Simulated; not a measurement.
TaSi2 under a change: tensor shear ε_xz = −1.78 %

Start from TaSi₂ (space group P6_222, No. 180; a = 4.803 Å, c = 6.603 Å). Axes: x lies along a and z along c of the hexagonal cell.

Now apply this change: a pure shear with ε_xz = ε_zx = -0.0178; the atoms relax in the strained cell.

Method: PBE, without spin-orbit coupling. Settings: 11×11×7 k-points, 0.05 eV Fermi–Dirac smearing.

The volume per atom hardly moves (14.66 Å³ against 14.65 Å³) and the space group becomes C2 (No. 5) (base: P6_222 (No. 180)). The shortest interatomic distance shrinks by 0.022 Å (2.568 Å → 2.546 Å) and the energy rises by 7.9 meV/atom. The band gap is still zero and the largest internal atomic displacement amounts to 0.020 Å. The stress (xx, yy, zz, yz, xz, xy; compression positive) comes out as (0.2, 0.0, 0.2, 0.0, 4.8, 0.0) GPa (rough).

Cost of the whole job for the changed cell (relaxation, final SCF and bands): about 9 core-minutes (a rough figure).

Without a gap, meshes like the base's 11×11×7 leave anisotropic stresses uncertain by several tenths of a GPa, and small strain energies with them. Stability against distortions was not tested. The final runs are not spin-polarised. An odd electron count without spin: TaSi2.
